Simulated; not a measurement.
TiC: energy against volume

TiC (rock salt, Fm-3m, 9.670 Å³/atom at rest, cube axes along x, y and z) under an equal strain ε along all three axes. LDA in a plane-wave DFT program (PAW, default set), 420 eV, 23×23×23 Γ-centred mesh, Fermi-Dirac smearing 0.10 eV; ions are relaxed within the symmetry of each cell.

Here V stands for volume and E for E less E0.

```csv
volume (Å³/atom),E less E0 (meV/atom),pressure (GPa)
8.825,?,?
9.101,32.42,19.29
9.241,17.94,14.00
9.383,7.82,9.03
9.526,1.91,4.37
9.670,0.00,0.00
9.816,1.92,-4.09
9.963,7.50,-7.93
10.112,16.57,-11.51
10.262,28.99,-14.87
```

Problem. Using the third-order Birch-Murnaghan form, a cubic in V^(-2/3), estimate the missing E at V = 8.825 from the other rows, showing the fit.

Solution. With u = V^(-2/3) - 0.220, the rows have u = 0.009407, 0.007084, 0.004788, 0.002532, 0.000318, -0.001873, -0.004023, -0.006150, -0.008239. Least squares gives E = 0.048 - 263.64·u + 394087·u² - 28110·u³. Residuals (row less fit): 0.002, -0.007, 0.003, 0.003, -0.004, -0.004, 0.011, -0.011, 0.003; standard error 0.009 (degrees of freedom: 5). Its minimum lies at u = 0.000335, so V0 = (0.220335)^(-3/2) = 9.669. There d²E/du² = 788100, so B0 = (4/9) × 9.669^(-7/3) × 788100 × 0.160218 = 282 GPa (the last factor turns the table's units into GPa). At the withheld row, u = 0.014166, so E = 0.048 - 263.64 × 0.014166 + 394087 × 0.014166² - 28110 × 0.014166³ = 75.317 meV/atom. The calculation gives 75.31 meV/atom, 0.007 meV/atom below the prediction (0.0 % of the range of E in the table). The row lies outside the fitted rows, so this is an extrapolation. From the scatter of the fitted rows alone, a prediction at this place has a standard error of 0.042 meV/atom, so the miss is 0.2 times that.

In a metal these values are sensitive to mesh and smearing; energies are taken to zero smearing, stresses follow the free energy. Other structures, which can take over under pressure, weren't tried. Rows are the converged runs of the series near zero and its far end; series whose fitted rows scatter by over a few per cent of the range, as at a crossing or softening among them, aren't shown in this form.
